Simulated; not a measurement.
Worked example: relaxation of the atoms of CuZn (P1, 2 atoms in the cell).

Level of theory: PBE, harder PAW files (source: dft) (plane waves).

The change in words: atoms moved at random; scf.convergence.dr2_threshold: default (1e-07 eV) → 0.001 eV; relax: default → atoms; relax.f_tol: default → 0.03 eV/Å. Reference geometry:
```
CELL_PARAMETERS angstrom
      2.95000     0.00000     0.00000
      0.00000     2.95000     0.00000
      0.00000     0.00000     2.95000
ATOMIC_POSITIONS crystal
  Zn 0.49341 0.49832 0.48522
  Cu 0.00659 0.00168 0.01478
```

Reference input (self-consistent single point, DFT, PBE, plane waves, harder PAW files (source: dft)): basis.ecutwfc = 700 eV; kpoints.mp_grid.grid = 8 8 8; hamiltonian.xc = pbe; hamiltonian.pseudopotentials = {kind: paw, source: dft}; scf.occupations.method = methfessel_paxton; scf.occupations.width = 0.136 eV. This run's input differs from it in these lines:

Input:
```diff
@@ -6,4 +6,4 @@
   atoms:
-    - { symbol: Zn, position: [0.493414, 0.498321, 0.485221] }
-    - { symbol: Cu, position: [0.006586, 0.001679, 0.014779] }
+    - { symbol: Zn, position: [0.501985, 0.498968, 0.495916] }
+    - { symbol: Cu, position: [-0.001985, 0.001032, 0.004084] }
 basis:
@@ -17,2 +17,5 @@
   occupations: { method: methfessel_paxton, width: 0.136 }
+  convergence: { dr2_threshold: 1.0e-03 eV }
+relax:
+  f_tol: 0.03
 output:
```

Output (repeated stretches shortened):

```
   [... SCF lines of the steps left out ...]
relax step   1: F+E_penalty+E_count = -14108.45213725 eV  Δ(F+E_penalty+E_count) = +0.000e0 eV  max|allowed force component| = 1.146e-1 eV/Å  Δτ_max = 0.0000 Å  (6 SCF iters, accepted)
relax step   2: F+E_penalty+E_count = -14108.45324233 eV  Δ(F+E_penalty+E_count) = -1.105e-3 eV  max|allowed force component| = 7.771e-2 eV/Å  Δτ_max = 0.0045 Å  (2 SCF iters, accepted)
relax step   3: F+E_penalty+E_count = -14108.45406292 eV  Δ(F+E_penalty+E_count) = -8.206e-4 eV  max|allowed force component| = 2.780e-3 eV/Å  Δτ_max = 0.0092 Å  (2 SCF iters, accepted)
Stability not checked (fill_not_monotonic)
Free energy (F): -14108.454063 eV
Internal energy: -14108.455264 eV  (E = F + TS)
E sigma→0 (E₀):  -14108.454363 eV
Entropy (-TS):   0.001202 eV (0.601 meV/atom)
Fermi energy:    16.012501 eV
--- Forces (eV/Å), atoms counted from 1 ---
  atom   1  Zn     0.00024547    -0.00012808    -0.00050093
  atom   2  Cu     0.00294924    -0.00153461    -0.00606102
--- Stress (GPa, compression-positive) ---
        2.030701       0.000033       0.000129
        0.000033       2.030726      -0.000067
        0.000129      -0.000067       2.030598
  P = ⅓ Tr σ = 2.0307 GPa (20.307 kbar)
   [... lines left out ...]
--- Relaxed structure (3 steps of the walk, 3 accepted, 0 SCFs on fresh bases) ---
  F+E_penalty+E_count = -14108.45406292 eV   max|allowed force component| = 2.780e-3 eV/Å
  atoms:
    - { symbol: Zn, position: [0.500013950283891, 0.49999276581906266, 0.4999713234224962] }
    - { symbol: Cu, position: [-1.3950283890924754e-5, 7.2341809374516396e-6, 2.8676577503760285e-5] }
```

The run converged. 

Summary of the result:
- Free energy E − TS (on the zero of these files): -14108.4541 eV
- Fermi level (on the code's own zero): 16.01 eV
- Pressure: 2.03 GPa
- Largest force (vector length): 0.007 eV/Å (mostly numerical error of the loose SCF threshold: the two atoms' forces should cancel, and don't)
- Relaxation steps: 3

The starting cell has typed, rounded lattice constants, without a prior relaxation at this level. Its atoms were displaced at random from the sites of space group no. 221. For this run, on top of that: atoms moved at random. Spin polarisation is off. The program's pressure includes its estimate of the finite-basis (Pulay) stress.

Cost on one core of a shared machine: roughly 50 s.
